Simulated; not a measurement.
# SiC with two functionals, isotropic strain −0.77 %

Consider SiC in the wurtzite structure (space group P6_3mc, No. 186; a = 3.092 Å, c = 5.074 Å).

(Cell as relaxed with PBE.)

Levels (PAW, earlier PAW set): PBE (420 eV, no SOC); r2SCAN (500 eV, no SOC).

Each level relaxes its own structure.

```csv
base,PBE,r2SCAN
volume per atom,10.50 Å³,10.34 Å³
lattice parameter a,3.092 Å,3.075 Å
band gap,2.31 eV,2.65 eV
```

It is then changed as follows: an isotropic linear strain of −0.77 %, atoms relaxed at fixed cell.

```json
[
 {"quantity": "band gap", "PBE": "2.27 eV", "r2SCAN": "?"},
 {"quantity": "electron mass (principal values)", "PBE": "0.26, 0.43, 0.43 mₑ (at K)", "r2SCAN": "?"},
 {"quantity": "shift of the gap caused by the change", "PBE": "-0.04 eV", "r2SCAN": "?"},
 {"quantity": "pressure (mean of the normal stresses, compression positive)", "PBE": "51.9 kbar", "r2SCAN": "?"}
]
```

Problem. What does r2SCAN give?

Solution. 
- band gap, r2SCAN: 2.62 eV
- electron mass (principal values), r2SCAN: 0.26, 0.42, 0.42 mₑ (at K)
- shift of the gap caused by the change, r2SCAN: -0.03 eV
- pressure (mean of the normal stresses, compression positive), r2SCAN: 55.4 kbar

PBE's band gap lies 0.35 eV below r2SCAN's; PBE's pressure lies 3.5 kbar below r2SCAN's. Neither level is exact; r2SCAN is the comparison here, not a measurement.

Masses are band curvatures over ±0.01 Å⁻¹ around the edge. No phonon test of stability was made.
